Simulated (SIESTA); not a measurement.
A self-consistent single point of CrCuO₂ (R-3m, 4 atoms in the cell) with SIESTA

Computed with SIESTA with LDA PW92+U, numerical atomic orbitals TZP, PseudoDojo LDA standard norm-conserving potentials (rewritten from UPF to PSML).

Input:

```
# files in the folder: Cu.psml Cr.psml O.psml (PseudoDojo LDA standard)
SystemName  CrCuO2
SystemLabel crcuo2

NumberOfAtoms                4
NumberOfSpecies              3
%block ChemicalSpeciesLabel
  1 29 Cu
  2 24 Cr
  3 8 O
%endblock ChemicalSpeciesLabel
LatticeConstant              5.873504 Ang
%block LatticeVectors
     0.253580656    0.146404940    0.956170797
    -0.253580656    0.146404940    0.956170797
     0.000000000   -0.292809880    0.956170797
%endblock LatticeVectors
AtomicCoordinatesFormat      Fractional
%block AtomicCoordinatesAndAtomicSpecies
     0.000000000    0.000000000    0.000000000  1
     0.500000000    0.500000000    0.500000000  2
     0.106600000    0.106600000    0.106600000  3
     0.893400000    0.893400000    0.893400000  3
%endblock AtomicCoordinatesAndAtomicSpecies

XC.functional                LDA
XC.authors                   PW92
PAO.BasisSize                TZP
PAO.EnergyShift              0.01 Ry
MeshCutoff                   300 Ry
%block kgrid.MonkhorstPack
    6   0   0  0.0
    0   6   0  0.0
    0   0   6  0.0
%endblock kgrid.MonkhorstPack
OccupationFunction           FD
ElectronicTemperature        1160.45 K
Spin                         polarized
%block DM.InitSpin
  1 +0.00
  2 +3.00
  3 +0.00
  4 +0.00
%endblock DM.InitSpin
DFTU.ProjectorGenerationMethod 2
DFTU.CutoffNorm              0.9
DFTU.FirstIteration          true
%block DFTU.proj
  Cr 1
  n=3 2
  3.70 0.00
  0.00 0.00
%endblock DFTU.proj

MaxSCFIterations             150
SCF.Mixer.Method             Pulay
SCF.Mixer.Weight             0.1
SCF.Mixer.History            8
SCF.DM.Tolerance             1.0E-04
Diag.ParallelOverK           true
WriteForces                  true
Charge.Mulliken              end
```

Output (repeated stretches shortened):

```
reinit: Reading from file input.fdf

reinit: System Name: CrCuO2
reinit: System Label: crcuo2

NOTE on units for spin output:
{S} is the spin magnetic moment, in units of the Bohr magneton,
assuming a g-factor for the electron spin of exactly 2.
The spin magnetic moment is then numerically equal to the charge inbalance,
in units of electrons, between the spin-up and -down channels.

coor:   Atomic-coordinates input format  =     Fractional

siesta: Atomic coordinates (Bohr) and species
siesta:      0.00000   0.00000   0.00000  1        1
siesta:      0.00000   0.00000  15.91926  2        2
siesta:      0.00000   0.00000   3.39399  3        3
siesta:      0.00000   0.00000  28.44453  3        4

siesta: System type = bulk

initatomlists: Number of atoms, orbitals, and projectors:      4    84    62

siesta: ******************** Simulation parameters ****************************
redata: Spin configuration                          = collinear
redata: Time-Reversal Symmetry                      = T
redata: Number of Atomic Species                    =        3
redata: Mesh Cutoff                                 =   300.0000 Ry
redata: Net charge of the system                    =     0.0000 |e|
redata: Min. number of SCF Iter                     =        0
redata: Max. number of SCF Iter                     =      150
redata: SCF convergence failure will abort job
redata: SCF mix quantity                            = Hamiltonian
redata: Mix DM or H after convergence               =   F
redata: Recompute H after scf cycle                 =   F
redata: Mix DM in first SCF step                    =   T
redata: No kicks to SCF
redata: DM Mixing Weight for Kicks                  =     0.5000
redata: Require Harris convergence for SCF          =   F
redata: Harris energy tolerance for SCF             =     0.000100 eV
redata: Require DM convergence for SCF              =   T
   [... lines left out ...]

superc: Internal auxiliary supercell:     9 x     9 x     9  =     729
superc: Number of atoms, orbitals, and projectors:   2916  61236  45198

                        Single-point calculation

superc: Internal auxiliary supercell:     9 x     9 x     9  =     729
superc: Number of atoms, orbitals, and projectors:   2916  61236  45198

outcell: Unit cell vectors (Ang):
        1.489407    0.859910    5.616073
       -1.489407    0.859910    5.616073
        0.000000   -1.719820    5.616073

outcell: Cell vector modules (Ang)   :    5.873504    5.873504    5.873505
outcell: Cell angles (23,13,12) (deg):     29.3790     29.3790     29.3790
outcell: Cell volume (Ang**3)        :     43.1569
new_DM -- step:     1
Initializing Density Matrix...

Attempting to read DM from file... Failed...
DM filled with atomic data (user-defined):

InitMesh: MESH = 60 x 60 x 60 = 216000
InitMesh: Mesh cutoff (required, used) =   300.000   315.456 Ry
hubbard_term: recalculating local occupations    1
hubbard_term: maximum change in local occup.    0.728895
hubbard_term: recalculating Hamiltonian

stepf: Fermi-Dirac step function
hubbard_term: recalculating local occupations    1
hubbard_term: maximum change in local occup.    0.195526
hubbard_term: recalculating Hamiltonian
        iscf     Eharris(eV)        E_KS(eV)     FreeEng(eV)     dDmax    Ef(eV) dHmax(eV)
   scf:    1    -8093.892828    -8346.824884    -8346.990125  1.237957  1.947896 79.128440
     spin moment: {S} , |S| = {        0.0        0.0    2.92966 }     2.92966
   scf:    2    -8284.119131    -8411.777000    -8411.839549  0.577285  0.249516 47.568381
     spin moment: {S} , |S| = {        0.0        0.0    1.18957 }     1.18957
   scf:    3    -8483.533778    -8463.577414    -8463.586507  0.210890 -0.924709 13.519647
     spin moment: {S} , |S| = {        0.0        0.0    2.98090 }     2.98090
   scf:    4    -8473.160193    -8469.616436    -8469.617510  0.174458 -2.218493  4.512630
     spin moment: {S} , |S| = {        0.0        0.0    3.00002 }     3.00002
   scf:    5    -8470.399278    -8470.104010    -8470.105098  0.042608 -2.596808  2.070939
     spin moment: {S} , |S| = {        0.0        0.0    3.00006 }     3.00006
   scf:    6    -8470.044787    -8470.134693    -8470.134967  0.051720 -3.075407  1.722419
   [... lines left out ...]
hubbard_term: maximum change in local occup.    0.000778
   scf:   29    -8470.655162    -8470.655162    -8470.655323  0.000085 -3.003637  0.002258
     spin moment: {S} , |S| = {        0.0        0.0    3.00003 }     3.00003
hubbard_term: recalculating local occupations   21
hubbard_term: maximum change in local occup.    0.000706
   scf:   30    -8470.655094    -8470.655095    -8470.655257  0.000091 -3.003948  0.001292
     spin moment: {S} , |S| = {        0.0        0.0    3.00003 }     3.00003
hubbard_term: recalculating local occupations   22
hubbard_term: maximum change in local occup.    0.000847
   scf:   31    -8470.655211    -8470.655209    -8470.655370  0.000134 -3.003452  0.000812
     spin moment: {S} , |S| = {        0.0        0.0    3.00003 }     3.00003
hubbard_term: recalculating local occupations   23
hubbard_term: maximum change in local occup.    0.000803
   scf:   32    -8470.655163    -8470.655163    -8470.655325  0.000021 -3.003712  0.000431
     spin moment: {S} , |S| = {        0.0        0.0    3.00003 }     3.00003
SCF Convergence by DM+H criterion
max |DM_out - DM_in|         :     0.0000206174
max |H_out - H_in|      (eV) :     0.0004312911
DFT+U population converged by dTol_pop criteria:
max |pop(DFT+U)_i - pop(DFT+U)_j|:     0.0008025197
SCF cycle converged after 32 iterations

Using DM_out to compute the final energy and forces
hubbard_term: recalculating local occupations   24
hubbard_term: maximum change in local occup.    0.000803
hubbard_term: recalculating Hamiltonian and forces

siesta: E_KS(eV) =            -8470.6541

siesta: E_KS - E_eggbox =     -8470.6541

siesta: Atomic forces (eV/Ang):
     1    0.000000   -0.000000    0.000000
     2   -0.000000    0.000000   -0.000000
     3    0.000000    0.000003    0.716337
     4    0.000000   -0.000003   -0.716337
   Tot    0.000000   -0.000000   -0.000000
   Max    0.716337
   Res    0.292443    sqrt( Sum f_i^2 / 3N )
   Max    0.716337    constrained

Stress tensor Voigt[x,y,z,yz,xz,xy] (kbar):       60.19       60.19       16.47        0.00       -0.00       -0.00
(Free)E + p*V (eV/cell)    -8471.8830
Target enthalpy (eV/cell)    -8470.6542

siesta: Program's energy decomposition (eV):
siesta: Ebs     =     -1356.154421
siesta: Eions   =     10884.963106
siesta: Ena     =       769.039320
siesta: Ekin    =      4017.680848
siesta: Enl     =     -1244.891631
siesta: Eso     =         0.000000
siesta: Edftu   =         2.041643
siesta: DEna    =        71.456427
siesta: DUscf   =         5.558944
siesta: DUext   =         0.000000
siesta: Ex      =     -1109.390378
siesta: Ec      =       -97.186118
siesta: Exc     =     -1206.576495
siesta: Eharris =     -8470.655163
siesta: Etot    =     -8470.654051
siesta: FreeEng =     -8470.654212

siesta: Atomic forces (eV/Ang):
siesta:      1    0.000000   -0.000000    0.000000
siesta:      2   -0.000000    0.000000   -0.000000
siesta:      3    0.000000    0.000003    0.716337
siesta:      4    0.000000   -0.000003   -0.716337
siesta: ----------------------------------------
siesta:    Tot    0.000000   -0.000000   -0.000000

siesta: Stress tensor (static) (eV/Ang**3):
siesta:     0.037567   -0.000000   -0.000000
   [... lines left out ...]
siesta: Cell volume =         43.156914 Ang**3
siesta:         -45.61657172         71.89327131  kBar
   [... lines left out ...]

Species: Cr
Atom  Qatom  Qorb
               3s      4s      4s      4s      3py     3pz     3px     4py
               4pz     4px     3dxy    3dyz    3dz2    3dxz    3dx2-y2 3dxy
               3dyz    3dz2    3dxz    3dx2-y2 3dxy    3dyz    3dz2    3dxz
               3dx2-y2
   2  5.082   0.970   0.210  -0.232   0.271   0.977   0.990   0.977   0.134
              0.127   0.134   0.118   0.126  -0.012   0.126   0.118  -0.005

             -0.009  -0.005  -0.009  -0.005  -0.000   0.020   0.044   0.020

             -0.000

Species: O
Atom  Qatom  Qorb
               2s      2s      2s      2py     2pz     2px     2py     2pz
               2px     2py     2pz     2px     3Pdxy   3Pdyz   3Pdz2   3Pdxz
               3Pdx2-y2
   3  3.257   0.702  -0.106   0.254   0.659   0.645   0.659  -0.168  -0.224
             -0.168   0.312   0.358   0.312   0.003   0.006   0.004   0.006

              0.003
   4  3.257   0.702  -0.106   0.254   0.659   0.645   0.659  -0.168  -0.224
             -0.168   0.312   0.358   0.312   0.003   0.006   0.004   0.006

              0.003

mulliken: Qtot =       21.000

Mulliken Atomic Populations:
Atom #   charge [q] valence [e]      Sz [e]  Species
     1     0.216911   18.783089   -0.022270  Cu
     2     0.656981   13.343019    3.178067  Cr
     3    -0.436946    6.436946   -0.077883  O
     4    -0.436946    6.436946   -0.077883  O
 Total    -0.000000                3.000031
```

The run converged in 32 iterations.

The starting cell was generated: these elements placed on a structure prototype, without a prior relaxation; it need not be a known phase or ordering of this composition. Its lattice was rescaled by a random factor within 2.5 % of one. With one magnetic atom in the cell only a parallel order is possible. With U or open f shells several self-consistent states can exist. Values carry the incompleteness of an atom-centred basis. With a pressure of about -5 GPa the cell is away from its equilibrium volume at this level.

Cost on one core of a shared machine: roughly 3 min.
